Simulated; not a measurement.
We consider antifluorite Na2O, described by PBE-D3(BJ) (PAW).

Run with plane-wave cutoff 520 eV, 10×10×10 k mesh, Fermi–Dirac smearing 0.01 eV, scalar-relativistic PAW data made under PBE.

The direct gap at Γ against volume; x = 100 ln(V/13.770 Å³). One gap is withheld.

```tsv
V (Å³/atom)	x	gap (eV)
12.944	-6.19	2.375
13.219	-4.08	2.285
13.494	-2.02	2.199
13.770	0.00	2.117
14.045	1.98	2.038
14.321	3.92	1.963
14.596	5.83	?
```

Task: Fit a straight line to the rows shown, give the volume deformation potential and predict the withheld gap.

Result: Means of the 6 rows: x̄ = -1.065, ȳ = 2.1628 eV. Σ(x − x̄)(y − ȳ) = -2.9153 and Σ(x − x̄)² = 71.524, so the slope is -0.0408 eV per unit of x, and dE_g/d ln V = -4.1 eV. At x = 5.83: 2.1628 + (-0.0408) × (5.83 − (-1.065)) = 1.881 eV. The run gives 1.890 eV, 0.009 eV above the line, as the curve bends the same way over all rows.
